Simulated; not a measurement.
Step 1 of the relaxation of B on the Ti site in rock-salt TiN, charge 0: positions (Å) and forces (eV/Å). Calculation: PBE, PAW (plane waves to 420 eV). 4×4×4 shifted k-points, no spin polarisation. The relaxation began from host sites. No random moves were made, so the site's symmetry is held.

```
64
Lattice="8.4938 0.0000 0.0000 0.0000 8.4938 0.0000 0.0000 0.0000 8.4938" Properties=species:S:1:pos:R:3:forces:R:3 pbc="T T T"
B      0.0000     0.0000     0.0000    0.0000    0.0000    0.0000
Ti     0.0000     2.1235     2.1235    0.0000    0.0661    0.0661
Ti     2.1235     0.0000     2.1235    0.0661    0.0000    0.0661
Ti     2.1235     2.1235     0.0000    0.0661    0.0661    0.0000
N      0.0000     0.0000     2.1235    0.0000    0.0000   -1.0626
N      0.0000     2.1235     0.0000    0.0000   -1.0626    0.0000
N      2.1235     0.0000     0.0000   -1.0626    0.0000    0.0000
N      2.1235     2.1235     2.1235    0.0221    0.0221    0.0221
Ti     0.0000     0.0000     4.2469    0.0000    0.0000    0.0000
Ti     0.0000     2.1235     6.3704    0.0000    0.0661   -0.0661
Ti     2.1235     0.0000     6.3704    0.0661    0.0000   -0.0661
Ti     2.1235     2.1235     4.2469   -0.1077   -0.1077    0.0000
N      0.0000     0.0000     6.3704    0.0000    0.0000    1.0626
N      0.0000     2.1235     4.2469    0.0000   -0.1317    0.0000
N      2.1235     0.0000     4.2469   -0.1317    0.0000    0.0000
N      2.1235     2.1235     6.3704    0.0221    0.0221   -0.0221
Ti     0.0000     4.2469     0.0000    0.0000    0.0000    0.0000
Ti     0.0000     6.3704     2.1235    0.0000   -0.0661    0.0661
Ti     2.1235     4.2469     2.1235   -0.1077    0.0000   -0.1077
Ti     2.1235     6.3704     0.0000    0.0661   -0.0661    0.0000
N      0.0000     4.2469     2.1235    0.0000    0.0000   -0.1317
N      0.0000     6.3704     0.0000    0.0000    1.0626    0.0000
N      2.1235     4.2469     0.0000   -0.1317    0.0000    0.0000
N      2.1235     6.3704     2.1235    0.0221   -0.0221    0.0221
Ti     0.0000     4.2469     4.2469    0.0000    0.0000    0.0000
Ti     0.0000     6.3704     6.3704    0.0000   -0.0661   -0.0661
Ti     2.1235     4.2469     6.3704   -0.1077    0.0000    0.1077
Ti     2.1235     6.3704     4.2469   -0.1077    0.1077    0.0000
N      0.0000     4.2469     6.3704    0.0000    0.0000    0.1317
N      0.0000     6.3704     4.2469    0.0000    0.1317    0.0000
N      2.1235     4.2469     4.2469   -0.0243    0.0000    0.0000
N      2.1235     6.3704     6.3704    0.0221   -0.0221   -0.0221
Ti     4.2469     0.0000     0.0000    0.0000    0.0000    0.0000
Ti     4.2469     2.1235     2.1235    0.0000   -0.1077   -0.1077
Ti     6.3704     0.0000     2.1235   -0.0661    0.0000    0.0661
Ti     6.3704     2.1235     0.0000   -0.0661    0.0661    0.0000
N      4.2469     0.0000     2.1235    0.0000    0.0000   -0.1317
N      4.2469     2.1235     0.0000    0.0000   -0.1317    0.0000
N      6.3704     0.0000     0.0000    1.0626    0.0000    0.0000
N      6.3704     2.1235     2.1235   -0.0221    0.0221    0.0221
Ti     4.2469     0.0000     4.2469    0.0000    0.0000    0.0000
Ti     4.2469     2.1235     6.3704    0.0000   -0.1077    0.1077
Ti     6.3704     0.0000     6.3704   -0.0661    0.0000   -0.0661
Ti     6.3704     2.1235     4.2469    0.1077   -0.1077    0.0000
N      4.2469     0.0000     6.3704    0.0000    0.0000    0.1317
N      4.2469     2.1235     4.2469    0.0000   -0.0243    0.0000
N      6.3704     0.0000     4.2469    0.1317    0.0000    0.0000
N      6.3704     2.1235     6.3704   -0.0221    0.0221   -0.0221
Ti     4.2469     4.2469     0.0000    0.0000    0.0000    0.0000
Ti     4.2469     6.3704     2.1235    0.0000    0.1077   -0.1077
Ti     6.3704     4.2469     2.1235    0.1077    0.0000   -0.1077
Ti     6.3704     6.3704     0.0000   -0.0661   -0.0661    0.0000
N      4.2469     4.2469     2.1235    0.0000    0.0000   -0.0243
N      4.2469     6.3704     0.0000    0.0000    0.1317    0.0000
N      6.3704     4.2469     0.0000    0.1317    0.0000    0.0000
N      6.3704     6.3704     2.1235   -0.0221   -0.0221    0.0221
Ti     4.2469     4.2469     4.2469    0.0000    0.0000    0.0000
Ti     4.2469     6.3704     6.3704    0.0000    0.1077    0.1077
Ti     6.3704     4.2469     6.3704    0.1077    0.0000    0.1077
Ti     6.3704     6.3704     4.2469    0.1077    0.1077    0.0000
N      4.2469     4.2469     6.3704    0.0000    0.0000    0.0243
N      4.2469     6.3704     4.2469    0.0000    0.0243    0.0000
N      6.3704     4.2469     4.2469    0.0243    0.0000    0.0000
N      6.3704     6.3704     6.3704   -0.0221   -0.0221   -0.0221
```

The cell's energy here lies 0.62 eV above the relaxed end, reached after 6 steps.
